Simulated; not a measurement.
Cubic perovskite CsCaCl3, treated with r²SCAN (plane waves, PAW).

Numerical settings: plane-wave cutoff 560 eV, 6×6×6 k mesh, Fermi–Dirac smearing 0.01 eV, scalar-relativistic PAW data made under PBE.

Results at a series of volumes:

```json
[
 {"V (Å³/atom)": "29.754", "E − E_lowest (meV/atom)": "11.01", "P (GPa)": "1.970"},
 {"V (Å³/atom)": "30.387", "E − E_lowest (meV/atom)": "4.70", "P (GPa)": "1.237"},
 {"V (Å³/atom)": "31.020", "E − E_lowest (meV/atom)": "1.13", "P (GPa)": "0.583"},
 {"V (Å³/atom)": "31.653", "E − E_lowest (meV/atom)": "0.00", "P (GPa)": "-0.001"},
 {"V (Å³/atom)": "32.286", "E − E_lowest (meV/atom)": "1.05", "P (GPa)": "-0.522"},
 {"V (Å³/atom)": "32.920", "E − E_lowest (meV/atom)": "4.05", "P (GPa)": "-0.987"},
 {"V (Å³/atom)": "33.553", "E − E_lowest (meV/atom)": "8.79", "P (GPa)": "-1.403"}
]
```

Problem. Fit the third-order Birch–Murnaghan equation and give B0 and B′.

Solution. V0 = 31.653 Å³/atom, B0 = 27.6 GPa, B′ = 4.7 (fit to the energies at full precision).

Measured, for comparison: equilibrium volume per atom 31.42 Å³/atom (temperature not stated, not corrected to a static lattice, from a published cell, temperature and pressure not stated; as tabulated in Moreira and Dias (2007), arXiv:cond-mat/0703451). Computed less measured: equilibrium volume per atom +0.7 %.

Note: the relaxation could not lower the start's symmetry, so the cell can be a saddle point above a distorted one.

Spin–orbit coupling is not included.

Static lattice: no zero-point or thermal effects.

The result took around 2.2 core-minutes (rough).

The program is a code for electronic structure.
